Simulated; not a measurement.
**Input and output of a self-consistent single point for CoPt (P1, 2 atoms in the cell) (unnamed code)**

Computed with PBE (plane waves, PAW; the unnamed code).

Input as run:

Unnamed-code input:
```yaml
# CoPt
crystal:
  lattice:
    - [2.677860, 0.000000, 0.000000]
    - [0.000000, 2.677860, 0.000000]
    - [0.000000, 0.000000, 3.725220]
  atoms:
    - { symbol: Co, position: [0.006819, -0.019277, 0.011763], spin: 3.0 }
    - { symbol: Pt, position: [0.493181, 0.519277, 0.488237], spin: 1.0 }
basis:
  ecutwfc: 30.9 Ry
kpoints:
  mp_grid: { grid: [12, 12, 9] }
hamiltonian:
  xc: pbe
  pseudopotentials: { kind: paw }
magnetization:
  spin_polarized: true
scf:
  occupations: { method: gaussian, width: 0.02 Ry }
output:
  forces: true
  eigenvalues: true
  stress: true
```

The program printed (abridged):

```
WARN dft: RAYON_NUM_THREADS=1 ignored (pool sized by the plan → 1); use --threads N
Pseudopotentials: kind: paw
Pseudopotential: Co, paw, valence charge 17
Pseudopotential: Pt, paw, valence charge 18
Crystal: 2 atoms, lattice volume = 26.713 Å³
Basis set: ecut = 420.4159175005146 eV, 521 PW (Γ), exchange–correlation on 36×36×50 points (8 copies of the dense FFT grid, shifted against one another)
Bands: 24, of which v1, the nominal top of the filled ones, is band 18 counted from 1 (17 counted from 0)
Symmetry: 1 space group operations
Space group: P1 (ITA 1), of the structure as read, at distance tolerance 3.0e-5 Å
Magnetic group: BNS 1.1 (UNI 1), of the structure as read, at distance tolerance 3.0e-5 Å
k-points: 650 of 1296 (time reversal used)
Initial density: superposition of atomic densities (chi_scale 0.1, normalization cell)
Starting moments: Σ|m| = 4 μB on 2 of 2 sites
Initial wavefunctions: pseudopotential atomic-orbital guess
Eigensolver: davidson
Functional: x = pbe(κ = 0.804, μ = 0.2195149727645171), c = pbe(β = 0.06672455060314922)
SCF iter   1: F=—  HF=-17648.984043 eV  |F-HF|=—  |Δ(HF+E_count)|=         —  Δρ=8.25e-2 (↑8.25e-2 ↓5.87e-2)  dr2=2.21e0  dr2_m=8.24e-1  M=2.490 μB ∫|m|=2.549 μB  β_m=0.30  ethr=3.10e-3  ⟨swp⟩=4.3  Hψ=113937  notcnv=0
Mixer restart at iter 1: flushing history
all-band conjugate gradients solve this SCF's bands
preconditioner: auto → none
SCF iter   2: F=—  HF=-17648.977907 eV  |F-HF|=—  |Δ(HF+E_count)|=   6.14e-3  Δρ=5.72e-2 (↑5.62e-2 ↓5.72e-2)  dr2=1.43e0  dr2_m=5.57e-1  M=2.400 μB ∫|m|=2.481 μB  β_m=0.59  ethr=3.10e-3  ⟨swp⟩=2.0  Hψ=45502  notcnv=0  defer=287
SCF iter   3: F=—  HF=-17650.060827 eV  |F-HF|=—  |Δ(HF+E_count)|=    1.08e0  Δρ=1.00e-1 (↑7.42e-2 ↓1.00e-1)  dr2=6.15e0  dr2_m=4.99e-2  M=2.484 μB ∫|m|=2.628 μB  β_m=0.43  ethr=3.10e-3  ⟨swp⟩=3.0  Hψ=66677  notcnv=0  defer=1304  recentre
SCF iter   4: F=—  HF=-17649.296636 eV  |F-HF|=—  |Δ(HF+E_count)|=   7.64e-1  Δρ=9.35e-3 (↑5.52e-3 ↓9.35e-3)  dr2=1.74e-2  dr2_m=9.06e-3  M=2.260 μB ∫|m|=2.418 μB  β_m=0.57  ethr=3.10e-3  ⟨swp⟩=2.2  Hψ=70348  notcnv=0  defer=1350
SCF iter   5: F=—  HF=-17649.311913 eV  |F-HF|=—  |Δ(HF+E_count)|=   1.53e-2  Δρ=1.24e-3 (↑1.18e-3 ↓1.24e-3)  dr2=1.20e-3  dr2_m=1.01e-4  M=2.266 μB ∫|m|=2.433 μB  β_m=0.63  ethr=4.98e-5  ⟨swp⟩=2.1  Hψ=46644  notcnv=0  defer=1347
SCF iter   6: F=—  HF=-17649.314677 eV  |F-HF|=—  |Δ(HF+E_count)|=   2.76e-3  Δρ=6.49e-4 (↑5.15e-4 ↓6.49e-4)  dr2=2.44e-4  dr2_m=4.16e-5  M=2.265 μB ∫|m|=2.434 μB  β_m=0.62  ethr=3.44e-6  ⟨swp⟩=2.0  Hψ=46360  notcnv=0  defer=1348
SCF iter   7: F=—  HF=-17649.314893 eV  |F-HF|=—  |Δ(HF+E_count)|=   2.16e-4  Δρ=4.19e-4 (↑2.12e-4 ↓4.19e-4)  dr2=3.82e-5  dr2_m=1.59e-5  M=2.264 μB ∫|m|=2.434 μB  β_m=0.70  ethr=6.98e-7  ⟨swp⟩=2.0  Hψ=43164  notcnv=0  defer=1349
SCF iter   8: F=—  HF=-17649.314939 eV  |F-HF|=—  |Δ(HF+E_count)|=   4.60e-5  Δρ=2.15e-4 (↑1.12e-4 ↓2.15e-4)  dr2=2.01e-5  dr2_m=1.47e-6  M=2.262 μB ∫|m|=2.433 μB  β_m=0.75  ethr=1.09e-7  ⟨swp⟩=2.0  Hψ=43758  notcnv=0  defer=1349
SCF iter   9: F=—  HF=-17649.314939 eV  |F-HF|=—  |Δ(HF+E_count)|=   1.29e-7  Δρ=4.72e-5 (↑2.13e-5 ↓4.72e-5)  dr2=1.79e-7  dr2_m=2.39e-7  M=2.262 μB ∫|m|=2.433 μB  β_m=0.80  ethr=5.76e-8  ⟨swp⟩=2.6  Hψ=45219  notcnv=0  defer=1349
SCF iter  10: F=—  HF=-17649.314939 eV  |F-HF|=—  |Δ(HF+E_count)|=   3.03e-7  Δρ=4.20e-5 (↑1.26e-5 ↓4.20e-5)  dr2=6.57e-7  dr2_m=1.09e-7  M=2.262 μB ∫|m|=2.433 μB  β_m=0.80  ethr=5.11e-10  ⟨swp⟩=2.0  Hψ=51121  notcnv=0  defer=1349
SCF iter  11: F=—  HF=-17649.314940 eV  |F-HF|=—  |Δ(HF+E_count)|=   2.85e-8  Δρ=2.02e-5 (↑9.86e-6 ↓2.02e-5)  dr2=2.04e-7  dr2_m=9.51e-9  M=2.262 μB ∫|m|=2.433 μB  β_m=0.67  ethr=5.11e-10  ⟨swp⟩=2.2  Hψ=51134  notcnv=0  defer=1349
SCF iter  12: F=—  HF=-17649.314939 eV  |F-HF|=—  |Δ(HF+E_count)|=   1.06e-8  Δρ=8.84e-6 (↑3.89e-6 ↓8.84e-6)  dr2=4.60e-8  dr2_m=3.34e-9  M=2.262 μB ∫|m|=2.433 μB  β_m=0.66  ethr=5.11e-10  ⟨swp⟩=1.1  Hψ=31287  notcnv=0  defer=1349
SCF iter  13: F=-17649.314939 eV  HF=-17649.314939 eV  |F-HF|=7.30e-9  |Δ(HF+E_count)|=   1.17e-9  Δρ=4.22e-6 (↑1.44e-6 ↓4.22e-6)  dr2=8.05e-9  dr2_m=6.63e-10  M=2.262 μB ∫|m|=2.433 μB  ethr=1.31e-10  ⟨swp⟩=6.6  Hψ=110827  notcnv=0
SCF 1 converged in 13 iterations: F = -17649.314939 eV  dr2 = 8.05e-9
SCF converged after 13 iterations
Magnetization: 2.2618 μB (18.6309 up, 16.3691 down)
Absolute magnetization: 2.4336 μB (∫|ρ↑−ρ↓|, with the PAW one-centre terms)
Spin contamination: 0.0506 ħ² per cell (⟨S²⟩ above its minimum at these occupations)
Per-site moments (μB) at R_I (Å): [(1.9217680428880053, 1.0414064400261887), (0.4144203273374659, 1.0414064400261887)]
Free energy (F): -17649.314939 eV
Harris-Foulkes:  -17649.314939 eV  (|F-HF|=7.30e-9)
Internal energy: -17649.231549 eV  (E = F + TS)
E sigma→0 (E₀):  -17649.273244 eV
Entropy (-TS):   -0.083391 eV (-41.695 meV/atom)
Fermi energy:    20.878426 eV
--- Per-component energies (eV) ---
  E_band       = -386.119311
  E_kinetic    = 1088.976392
  E_local      = -4436.607849  (includes V_loc(G=0)·N_el)
  E_nonlocal   = 656.468484
  E_hartree    = 1795.641811
  E_xc         = -420.468186
  E_vxc        = -507.593389  (∫ρ·V_xc dr)
  E_paw        = -10970.189894  (= ΣΔE_a)
  E_vpaw       = -778.644130  (= ΣTr[D̂ρ^β])
  E_aug_tail   = 0.000266  (compensation charges beyond the density's cutoff)
  E_ewald      = -5363.052572
  E_smearing   = -0.083391  (= −TS)
  E_closure    = 0.000000  (closes the sum)
  Σ components = -17649.314939   (vs F -17649.314939, Δ=0.00e0)
--- Forces (eV/Å), atoms counted from 1 ---
  atom   1  Co    -0.16401410     0.45733763    -0.72893414
  atom   2  Pt     0.16401116    -0.45732977     0.72891896
  max |Σ_I F_I| component: 1.52e-5 eV/Å
--- Stress (GPa, compression-positive) ---
        5.295582      -0.349219       0.692928
       -0.349219       5.125199      -1.909801
        0.692928      -1.909800       3.985788
  P = ⅓ Tr σ = 4.8022 GPa (48.022 kbar)
  The stress holds the Pulay correction. Without it, at fixed plane waves, as pw.x and ABINIT print it: P = 4.6828 GPa
--- Band table (eV; the first three rows and the last of 1300) ---
  k-point 0 ↑: bands = ["-77.9099", "-75.4091", "-38.6704", "-38.6404", "-38.6372", "-32.1279", "-32.0014", "-31.9987", "11.0714", "14.4615", "14.4862", "17.4475", "17.5024", "17.8893", "18.8859", "19.1204", "20.3823", "20.3950", "20.4773", [...]
  k-point 1 ↑: bands = ["-77.9099", "-75.4091", "-38.6702", "-38.6403", "-38.6371", "-32.1293", "-32.0015", "-31.9987", "11.2224", "14.5068", "14.5373", "17.5076", "17.5554", "17.8352", "18.9057", "19.0442", "20.2741", "20.3049", "20.3967", [...]
  k-point 2 ↑: bands = ["-77.9098", "-75.4093", "-38.6696", "-38.6402", "-38.6370", "-32.1330", "-32.0016", "-31.9989", "11.6506", "14.6062", "14.6959", "17.6007", "17.6853", "17.8067", "18.8244", "18.9624", "19.9465", "19.9696", "20.3144", [...]
  k-point 649 ↓: bands = ["-77.6159", "-73.1103", "-36.4744", "-36.4720", "-36.4321", "-32.0192", "-32.0172", "-31.7434", "14.6363", "16.0049", "16.0198", "18.0942", "19.0410", "19.1771", "19.7646", "20.6624", "21.7156", "21.9952", "27.8163", [...]
```

The run converged in 13 iterations.

The starting cell comes from a database of computed structures (which also holds hypothetical and non-ambient phases and stackings), without a prior relaxation at this level. Its atoms were displaced at random from the sites of space group no. 123. Spin-orbit coupling is off. The magnetic order is the one reached from the typed start; others were not searched systematically. With a pressure of about 5 GPa the cell is away from its equilibrium volume at this level. The unnamed code's pressure includes its estimate of the finite-basis (Pulay) stress.

Cost on one core of a shared machine: roughly 2 min.
